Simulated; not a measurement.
Starting structure for a constructed model of the (100) surface of fcc Al, a layer of Cu in place of the second plane (bottom of the slab: a bare face, its two planes held).

```xyz
6
Lattice="2.8581 0.0000 0.0000 0.0000 2.8581 0.0000 0.0000 0.0000 26.5000" Properties=species:S:1:pos:R:3 pbc="T T T"
Al     1.4290     1.4290     8.1316
Al     0.0000     0.0000    10.1525
Al     1.4290     1.4290    12.1735
Al     0.0000     0.0000    14.1945
Cu     1.4290     1.4290    16.2815
Al     0.0000     0.0000    18.3684
```

These are PBE (plane waves to 420 eV, PAW) values and carry that method's errors.

Model: 6-atom slab, 10.2 Å thick at the start (thin: gaps and levels are the slab's own), 13x13x1 mesh, Fermi-Dirac 0.1 eV, dipole correction, 2 atoms held, the rest relaxed; start symmetry kept, larger cells not searched; no spin, no spin-orbit, no U. Held atoms (counted from 1): 1, 2.

Problem. Which atoms move most when this structure relaxes, how far, and what energy is gained?

Solution. the energy falls by 0.40 eV. It is one candidate, not shown to be the stable structure of the face. Moves over a fifth of the largest (Å, atoms counted from 1):

```tsv
atom	Δx	Δy	Δz
Al6	0.00	0.00	-0.70
Cu5	0.00	0.00	-0.32
```

Path of the relaxation:

| step | E − E_final (eV) | largest force component (eV/Å) |
|---|---|---|
| 1 | 0.403 | 0.890 |
| 2 | 0.155 | 0.535 |
| 3 | 0.034 | 0.239 |
| 4 | 0.006 | 0.071 |
| 5 | 0.000 | 0.015 |
| 6 | 0.000 | 0.015 |
| 7 | 0.000 | 0.006 |
